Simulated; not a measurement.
Starting structure for a constructed model of the (100) surface of fcc Rh, a pseudomorphic layer of Al in the host's stacking (bottom of the slab: a bare face, its two planes held).

```xyz
7
Lattice="2.7082 0.0000 0.0000 0.0000 2.7082 0.0000 0.0000 0.0000 28.0000" Properties=species:S:1:pos:R:3 pbc="T T T"
Rh     1.3541     1.3541     8.2257
Rh     0.0000     0.0000    10.1407
Rh     1.3541     1.3541    12.0557
Rh     0.0000     0.0000    13.9707
Rh     1.3541     1.3541    15.8857
Rh     0.0000     0.0000    17.8007
Al     1.3541     1.3541    19.7743
```

Level of theory: PBE (plane waves to 420 eV, PAW).

Set-up: 7 atoms, 11.5 Å thick at the start; mesh 14x14x1; 0.1 eV smearing; dipole correction on; 2 atoms held, the rest relaxed; held to the start's symmetry, so lower structures may exist; no spin, no spin-orbit, no U. Held atoms (counted from 1): 1, 2.

Which atoms move most when this structure relaxes, how far, and what energy is gained?

the energy falls by 0.15 eV. It is one candidate, not shown to be the stable structure of the face. Moves over a fifth of the largest (Å, atoms counted from 1):

```tsv
atom	Δx	Δy	Δz
Al7	0.00	0.00	-0.24
Rh6	0.00	0.00	0.05
```

Path of the relaxation:

```tsv
step	E − E_final (eV)	largest force component (eV/Å)
1	0.149	0.924
2	0.015	0.459
3	0.003	0.202
4	0.000	0.006
5	0.000	0.007
```
